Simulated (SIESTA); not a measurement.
Worked example: self-consistent single point of a (001) slab of TiN (cut from a parent of space group no. 225; 8 atoms in the cell) in SIESTA

Computed with SIESTA with GGA PBEsol, numerical atomic orbitals DZP, PseudoDojo PBEsol standard norm-conserving potentials (rewritten from UPF to PSML).

Input as run:

```
# files in the folder: N.psml Ti.psml (PseudoDojo PBEsol standard)
SystemName  TiN
SystemLabel tin

NumberOfAtoms                8
NumberOfSpecies              2
%block ChemicalSpeciesLabel
  1 7 N
  2 22 Ti
%endblock ChemicalSpeciesLabel
LatticeConstant              1.0 Ang
%block LatticeVectors
     3.013123000    0.000000000    0.000000000
    -3.013123000    3.013123000    0.000000000
     0.000000000    0.000000000   20.391813000
%endblock LatticeVectors
AtomicCoordinatesFormat      Bohr
%block AtomicCoordinatesAndAtomicSpecies
     2.846988625    2.846988625   17.254328450  1
     0.000000000    0.000000000   13.228082131  1
     2.846988625    2.846988625   25.306859624  1
     0.000000000    0.000000000   21.280613304  1
     0.000000000    0.000000000   17.254328450  2
     2.846988625    2.846988625   13.228082131  2
     0.000000000    0.000000000   25.306859624  2
     2.846988625    2.846988625   21.280613304  2
%endblock AtomicCoordinatesAndAtomicSpecies

XC.functional                GGA
XC.authors                   PBEsol
PAO.BasisSize                DZP
PAO.EnergyShift              0.01 Ry
MeshCutoff                   400 Ry
%block kgrid.MonkhorstPack
    7   0   0  0.0
    0   7   0  0.0
    0   0   1  0.0
%endblock kgrid.MonkhorstPack
OccupationFunction           FD
ElectronicTemperature        1160.45 K

MaxSCFIterations             150
SCF.Mixer.Method             Pulay
SCF.Mixer.Weight             0.1
SCF.Mixer.History            6
SCF.DM.Tolerance             1.0E-05
Diag.ParallelOverK           true
WriteForces                  true
```

Output (repeated stretches shortened):

```
reinit: Reading from file input.fdf

reinit: System Name: TiN
reinit: System Label: tin

coor:   Atomic-coordinates input format  =     Cartesian coordinates
coor:                                            (in Bohr units)

siesta: Atomic coordinates (Bohr) and species
siesta:      2.84699   2.84699  17.25433  1        1
siesta:      0.00000   0.00000  13.22808  1        2
siesta:      2.84699   2.84699  25.30686  1        3
siesta:      0.00000   0.00000  21.28061  1        4
siesta:      0.00000   0.00000  17.25433  2        5
siesta:      2.84699   2.84699  13.22808  2        6
siesta:      0.00000   0.00000  25.30686  2        7
siesta:      2.84699   2.84699  21.28061  2        8

siesta: System type = slab

initatomlists: Number of atoms, orbitals, and projectors:      8   128   104

siesta: ******************** Simulation parameters ****************************
redata: Spin configuration                          = none
redata: Time-Reversal Symmetry                      = T
redata: Number of Atomic Species                    =        2
redata: Mesh Cutoff                                 =   400.0000 Ry
redata: Net charge of the system                    =     0.0000 |e|
redata: Min. number of SCF Iter                     =        0
redata: Max. number of SCF Iter                     =      150
redata: SCF convergence failure will abort job
redata: SCF mix quantity                            = Hamiltonian
redata: Mix DM or H after convergence               =   F
redata: Recompute H after scf cycle                 =   F
redata: Mix DM in first SCF step                    =   T
redata: No kicks to SCF
redata: DM Mixing Weight for Kicks                  =     0.5000
redata: Require Harris convergence for SCF          =   F
redata: Harris energy tolerance for SCF             =     0.000100 eV
redata: Require DM convergence for SCF              =   T
   [... lines left out ...]
diag: Parallel distribution                         =     1 x     1
diag: Used triangular part                          = Lower
diag: Absolute tolerance                            =  0.100E-15
diag: Orthogonalization factor                      =  0.100E-05
diag: Memory factor                                 =  1.0000

superc: Internal auxiliary supercell:     9 x     7 x     1  =      63
superc: Number of atoms, orbitals, and projectors:    504   8064   6552

                        Single-point calculation

superc: Internal auxiliary supercell:     9 x     7 x     1  =      63
superc: Number of atoms, orbitals, and projectors:    504   8064   6552

outcell: Unit cell vectors (Ang):
        3.013123    0.000000    0.000000
       -3.013123    3.013123    0.000000
        0.000000    0.000000   20.391813

outcell: Cell vector modules (Ang)   :    3.013123    4.261199   20.391813
outcell: Cell angles (23,13,12) (deg):     90.0000     90.0000    135.0000
outcell: Cell volume (Ang**3)        :    185.1354
new_DM -- step:     1
Initializing Density Matrix...

Attempting to read DM from file... Failed...
DM filled with atomic data:

InitMesh: MESH = 36 x 50 x 270 = 486000
InitMesh: Mesh cutoff (required, used) =   400.000   454.190 Ry

stepf: Fermi-Dirac step function
        iscf     Eharris(eV)        E_KS(eV)     FreeEng(eV)     dDmax    Ef(eV) dHmax(eV)
   scf:    1    -7479.143085    -7561.185619    -7561.297840  1.815844 -3.569879 19.655537
   scf:    2    -7585.452113    -7577.459436    -7577.578526  0.223631 -3.371170 10.645779
   scf:    3    -7588.264191    -7583.901200    -7584.022296  0.078219 -3.587056  6.380291
   scf:    4    -7587.199551    -7588.621167    -7588.764102  0.207450 -3.756697  1.584953
   scf:    5    -7589.131373    -7588.929148    -7589.068781  0.018193 -3.733010  0.709050
   scf:    6    -7589.151480    -7589.075839    -7589.219372  0.047291 -3.621865  0.854602
   [... 10 lines left out ...]
   scf:   17    -7589.121524    -7589.121522    -7589.265620  0.000028 -3.460404  0.000974
   scf:   18    -7589.121522    -7589.121522    -7589.265620  0.000033 -3.460221  0.000624
   scf:   19    -7589.121524    -7589.121523    -7589.265620  0.000059 -3.459942  0.000358
   scf:   20    -7589.121528    -7589.121526    -7589.265620  0.000065 -3.459679  0.000097
   scf:   21    -7589.121526    -7589.121526    -7589.265620  0.000009 -3.459713  0.000104
SCF Convergence by DM+H criterion
max |DM_out - DM_in|         :     0.0000086006
max |H_out - H_in|      (eV) :     0.0001039269
SCF cycle converged after 21 iterations

Using DM_out to compute the final energy and forces

siesta: E_KS(eV) =            -7589.1215

siesta: E_KS - E_eggbox =     -7589.1215

siesta: Atomic forces (eV/Ang):
     1    0.000000    0.000000   -0.799382
     2   -0.000000    0.000000   -0.824426
     3    0.000000    0.000000    0.824432
     4    0.000000    0.000000    0.799423
     5   -0.000000   -0.000000   -0.200777
     6    0.000000    0.000000    2.324349
     7   -0.000000   -0.000000   -2.324377
     8   -0.000000   -0.000000    0.200758
   Tot    0.000000    0.000000   -0.000000
   Max    2.324377
   Res    0.750650    sqrt( Sum f_i^2 / 3N )
   Max    2.324377    constrained

Stress tensor Voigt[x,y,z,yz,xz,xy] (kbar):       96.63       96.25       64.89       -0.00        0.00        0.30
(Free)E + p*V (eV/cell)    -7599.1941
Target enthalpy (eV/cell)    -7589.2656

siesta: Program's energy decomposition (eV):
siesta: Ebs     =     -1753.193316
siesta: Eions   =     11398.487717
siesta: Ena     =      1743.915283
siesta: Ekin    =      3300.948718
siesta: Enl     =       -52.520725
siesta: Eso     =         0.000000
siesta: Edftu   =         0.000000
siesta: DEna    =        83.307633
siesta: DUscf   =         3.835556
siesta: DUext   =         0.000000
siesta: Ex      =     -1171.180334
siesta: Ec      =       -98.939941
siesta: Exc     =     -1270.120275
siesta: Eharris =     -7589.121526
siesta: Etot    =     -7589.121526
siesta: FreeEng =     -7589.265620

siesta: Atomic forces (eV/Ang):
siesta:      1    0.000000    0.000000   -0.799382
siesta:      2   -0.000000    0.000000   -0.824426
siesta:      3    0.000000    0.000000    0.824432
siesta:      4    0.000000    0.000000    0.799423
siesta:      5   -0.000000   -0.000000   -0.200777
siesta:      6    0.000000    0.000000    2.324349
siesta:      7   -0.000000   -0.000000   -2.324377
siesta:      8   -0.000000   -0.000000    0.200758
siesta: ----------------------------------------
siesta:    Tot    0.000000    0.000000   -0.000000

siesta: Stress tensor (static) (eV/Ang**3):
siesta:     0.060309    0.000184    0.000000
siesta:     0.000184    0.060073    0.000000
siesta:     0.000000   -0.000000    0.040503

siesta: Cell volume =        185.135439 Ang**3

siesta: Pressure (static):
siesta:                Solid            Molecule  Units
siesta:          -0.00058409         -0.00043787  Ry/Bohr**3
siesta:          -0.05362844         -0.04020345  eV/Ang**3
siesta:         -85.92222757        -64.41303246  kBar

siesta: Electric dipole (a.u.)  =   -0.000000    0.000000    0.000015
siesta: Electric dipole (Debye) =   -0.000000    0.000000    0.000038
```

The run converged in 21 iterations.

The starting cell has typed, rounded lattice constants, without a prior relaxation at this level. The slab is cut from that crystal, and its faces are unrelaxed. Its lattice was rescaled by up to half a per cent. Spin polarisation is off, so a magnetic state, if there is one, cannot be reached. Values carry the incompleteness of an atom-centred basis. Forces in this geometry exceed 1 eV/Å.

Cost on one core of a shared machine: roughly 60 s.
